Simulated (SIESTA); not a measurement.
**Input and output of a self-consistent single point for a (001) slab of Mg3Sb2 (cut from a parent of space group no. 164; 5 atoms in the cell) (SIESTA)**

Computed with GGA PBEsol, numerical atomic orbitals TZP, PseudoDojo PBEsol standard norm-conserving potentials (rewritten from UPF to PSML) (SIESTA).

The input file:

```
# files in the folder: Mg.psml Sb.psml (PseudoDojo PBEsol standard)
SystemName  Mg3Sb2
SystemLabel Mg3Sb2

NumberOfAtoms                5
NumberOfSpecies              2
%block ChemicalSpeciesLabel
  1 12 Mg
  2 51 Sb
%endblock ChemicalSpeciesLabel
LatticeConstant              1.0 Bohr
%block LatticeVectors
     8.855967157    0.000000000    0.000000000
    -4.427983579    7.669491271    0.000000000
     0.000000000    0.000000000   28.935864365
%endblock LatticeVectors
AtomicCoordinatesFormat      Bohr
%block AtomicCoordinatesAndAtomicSpecies
     0.000000000    0.000000000   14.467932183  1
    -0.000004428    5.112996737   19.487234023  1
     4.427988006    2.556494534    9.448630342  1
    -0.000004428    5.112996737   11.344768598  2
     4.427988006    2.556494534   17.591095767  2
%endblock AtomicCoordinatesAndAtomicSpecies

XC.functional                GGA
XC.authors                   PBEsol
PAO.BasisSize                TZP
PAO.EnergyShift              0.01 Ry
MeshCutoff                   300 Ry
%block kgrid.MonkhorstPack
    7   0   0  0.0
    0   7   0  0.0
    0   0   1  0.0
%endblock kgrid.MonkhorstPack
OccupationFunction           FD
ElectronicTemperature        100.0 meV
Slab.DipoleCorrection        vacuum

MaxSCFIterations             150
SCF.Mixer.Method             Broyden
SCF.Mixer.Weight             0.25
SCF.Mixer.History            8
SCF.DM.Tolerance             1.0E-05
Diag.ParallelOverK           true
WriteForces                  true
```

The program printed (abridged):

```
reinit: Reading from file input.fdf

reinit: System Name: Mg3Sb2
reinit: System Label: Mg3Sb2

coor:   Atomic-coordinates input format  =     Cartesian coordinates
coor:                                            (in Bohr units)

siesta: Atomic coordinates (Bohr) and species
siesta:      0.00000   0.00000  14.46793  1        1
siesta:     -0.00000   5.11300  19.48723  1        2
siesta:      4.42799   2.55649   9.44863  1        3
siesta:     -0.00000   5.11300  11.34477  2        4
siesta:      4.42799   2.55649  17.59110  2        5

siesta: System type = slab

initatomlists: Number of atoms, orbitals, and projectors:      5    74    88

siesta: ******************** Simulation parameters ****************************
redata: Spin configuration                          = none
redata: Time-Reversal Symmetry                      = T
redata: Number of Atomic Species                    =        2
redata: Mesh Cutoff                                 =   300.0000 Ry
redata: Net charge of the system                    =     0.0000 |e|
redata: Min. number of SCF Iter                     =        0
redata: Max. number of SCF Iter                     =      150
redata: SCF convergence failure will abort job
redata: SCF mix quantity                            = Hamiltonian
redata: Mix DM or H after convergence               =   F
redata: Recompute H after scf cycle                 =   F
redata: Mix DM in first SCF step                    =   T
redata: No kicks to SCF
redata: DM Mixing Weight for Kicks                  =     0.5000
redata: Require Harris convergence for SCF          =   F
redata: Harris energy tolerance for SCF             =     0.000100 eV
redata: Require DM convergence for SCF              =   T
redata: DM tolerance for SCF                        =     0.000010
redata: Require EDM convergence for SCF             =   F
redata: EDM tolerance for SCF                       =     0.001000 eV
   [... lines left out ...]
superc: Number of atoms, orbitals, and projectors:    125   1850   2200

outcell: Unit cell vectors (Ang):
        4.686376    0.000000    0.000000
       -2.343188    4.058520    0.000000
        0.000000    0.000000   15.312200

outcell: Cell vector modules (Ang)   :    4.686376    4.686375   15.312200
outcell: Cell angles (23,13,12) (deg):     90.0000     90.0000    120.0000
outcell: Cell volume (Ang**3)        :    291.2342
new_DM -- step:     1
Initializing Density Matrix...

Attempting to read DM from file... Failed...
DM filled with atomic data:

InitMesh: MESH = 48 x 48 x 160 = 368640
InitMesh: Mesh cutoff (required, used) =   300.000   301.764 Ry

dipole: A dipole layer will be introduced in the vacuum
dipole: region to compensate the vacuum field
dipole: Dipole direction     0.000000     0.000000     1.000000
dipole: Field tolerance [eV/Ang/e]     0.000100
dipole: Vacuum plane point automatically determined

Dipole moment in unit cell =       0.0000       0.0000       0.0000 D
Electric field for dipole correction =    -0.000000    -0.000000    -0.000000 eV/Ang/e

stepf: Fermi-Dirac step function
Dipole moment in unit cell =       0.0000       0.0000       0.0000 D
Electric field for dipole correction =    -0.000000    -0.000000    -0.000000 eV/Ang/e
        iscf     Eharris(eV)        E_KS(eV)     FreeEng(eV)     dDmax    Ef(eV) dHmax(eV)
   scf:    1    -9773.345617    -9774.544750    -9774.549163  1.749744 -3.480133  4.481316
Dipole moment in unit cell =       0.0000       0.0000       0.0000 D
Electric field for dipole correction =    -0.000000    -0.000000    -0.000000 eV/Ang/e
   scf:    2    -9775.784641    -9775.473665    -9775.489443  0.068133 -3.066490  4.492810
Dipole moment in unit cell =       0.0000       0.0000       0.0000 D
Electric field for dipole correction =    -0.000000    -0.000000    -0.000000 eV/Ang/e
   scf:    3    -9775.706831    -9775.600699    -9775.626212  0.020830 -3.108258  2.754991
Dipole moment in unit cell =       0.0000       0.0000       0.0000 D
Electric field for dipole correction =    -0.000000    -0.000000    -0.000000 eV/Ang/e
   scf:    4    -9775.688913    -9775.663160    -9775.711770  0.044303 -3.133218  0.665150
Dipole moment in unit cell =       0.0000       0.0000       0.0000 D
   [... lines left out ...]
Dipole moment in unit cell =       0.0000       0.0000       0.0000 D
Electric field for dipole correction =    -0.000000    -0.000000    -0.000000 eV/Ang/e
   scf:    9    -9775.673048    -9775.673016    -9775.720864  0.000154 -3.222827  0.001553
Dipole moment in unit cell =       0.0000       0.0000       0.0000 D
Electric field for dipole correction =    -0.000000    -0.000000    -0.000000 eV/Ang/e
   scf:   10    -9775.673048    -9775.673032    -9775.720864  0.000047 -3.223151  0.000488
Dipole moment in unit cell =       0.0000       0.0000       0.0000 D
Electric field for dipole correction =    -0.000000    -0.000000    -0.000000 eV/Ang/e
   scf:   11    -9775.673031    -9775.673031    -9775.720864  0.000013 -3.223221  0.000332
Dipole moment in unit cell =       0.0000       0.0000       0.0000 D
Electric field for dipole correction =    -0.000000    -0.000000    -0.000000 eV/Ang/e
   scf:   12    -9775.673031    -9775.673031    -9775.720864  0.000009 -3.223273  0.000216
SCF Convergence by DM+H criterion
max |DM_out - DM_in|         :     0.0000092423
max |H_out - H_in|      (eV) :     0.0002164036
SCF cycle converged after 12 iterations

Using DM_out to compute the final energy and forces
Dipole moment in unit cell =       0.0000       0.0000       0.0000 D
Electric field for dipole correction =    -0.000000    -0.000000    -0.000000 eV/Ang/e

siesta: E_KS(eV) =            -9775.6730

siesta: E_KS - E_eggbox =     -9775.6730

siesta: Atomic forces (eV/Ang):
     1    0.000000   -0.000000   -0.000000
     2   -0.000004    0.000002   -0.445830
     3    0.000004   -0.000002    0.445830
     4   -0.000006    0.000003   -0.155751
     5    0.000006   -0.000003    0.155751
   Tot    0.000000    0.000000   -0.000000
   Max    0.445830
   Res    0.172442    sqrt( Sum f_i^2 / 3N )
   Max    0.445830    constrained

Stress tensor Voigt[x,y,z,yz,xz,xy] (kbar):       21.75       21.95       11.17       -0.00        0.00        0.17
(Free)E + p*V (eV/cell)    -9779.0455
Target enthalpy (eV/cell)    -9775.7209

siesta: Program's energy decomposition (eV):
siesta: Ebs     =     -2057.606042
siesta: Eions   =     10333.479403
siesta: Ena     =       800.278313
siesta: Ekin    =      5631.623203
siesta: Enl     =     -4050.852126
siesta: Eso     =         0.000000
siesta: Edftu   =         0.000000
siesta: DEna    =        27.558864
siesta: DUscf   =         2.119871
siesta: DUext   =         0.000000
siesta: Ex      =     -1738.870013
siesta: Ec      =      -114.051740
siesta: Exc     =     -1852.921753
siesta: Eharris =     -9775.673031
siesta: Etot    =     -9775.673031
siesta: FreeEng =     -9775.720864

siesta: Atomic forces (eV/Ang):
siesta:      1    0.000000   -0.000000   -0.000000
siesta:      2   -0.000004    0.000002   -0.445830
siesta:      3    0.000004   -0.000002    0.445830
siesta:      4   -0.000006    0.000003   -0.155751
siesta:      5    0.000006   -0.000003    0.155751
siesta: ----------------------------------------
siesta:    Tot    0.000000    0.000000   -0.000000

siesta: Stress tensor (static) (eV/Ang**3):
siesta:     0.013574    0.000109    0.000000
siesta:     0.000109    0.013700   -0.000000
siesta:     0.000000   -0.000000    0.006974

siesta: Cell volume =        291.234227 Ang**3

siesta: Pressure (static):
siesta:                Solid            Molecule  Units
siesta:          -0.00012433         -0.00010123  Ry/Bohr**3
siesta:          -0.01141561         -0.00929419  eV/Ang**3
siesta:         -18.28982252        -14.89093972  kBar

siesta: Electric dipole (a.u.)  =    0.000000    0.000000    0.000000
siesta: Electric dipole (Debye) =    0.000000    0.000000    0.000000
```

The run converged in 12 iterations.

The starting cell comes from a database of computed structures (which also holds hypothetical and non-ambient phases and stackings), without a prior relaxation at this level. The slab is cut from that crystal, and its faces are unrelaxed. Its lattice was rescaled in the plane by a random factor within 2.5 % of one. Values carry the incompleteness of an atom-centred basis.
